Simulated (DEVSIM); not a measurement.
System: Pd/ZrO2/n-Si capacitor, at 250 K.

```tsv
layer (left to right)	material	thickness (nm)	Nd (cm⁻³)
1	ZrO2	4.70	-
2	Si	6200	8.7e15
```

Metal gate on the left, work function 5.2 eV. Fixed charge at the semiconductor interface -3.4e10 cm⁻² (in units of +e); no interface traps.

Constants are typed, rounded textbook-type inputs, not results; the design itself was drawn at random and stands for no fabricated device. Values at 300 K; Nc and Nv go as T^1.5, mobilities as T to minus their exponent, the gap by Varshni's rule with the affinity fixed.

```
parameter         ZrO2        Si
----------------  ----  --------
gap (eV)           5.7     1.124
affinity (eV)      2.6      4.05
permittivity        25      11.7
Nc (cm⁻³)            -   2.86e19
Nv (cm⁻³)            -    3.1e19
Varshni α (eV/K)     -  0.000473
Varshni β (K)        -       636
```

Simulated with DEVSIM: 1D Poisson equation in equilibrium, Boltzmann statistics, complete ionisation; no quantum confinement or tunnelling. Metal contacts follow the ideal Schottky-Mott rule: no Fermi-level pinning, no interface dipoles.

The gate work function was swept, all else fixed.

```csv
gate work function (eV),flat-band voltage (V),threshold voltage (band bending 2φF) (V)
4.9,0.68,-0.12
5.05,0.83,0.02
5.2,0.98,0.18
5.35,1.13,0.32
5.5,1.28,0.48
```

From the first row to the last the flat-band voltage goes from 0.68 to 1.28. From the first row to the last the threshold voltage (band bending 2φF) goes from -0.12 to 0.48.
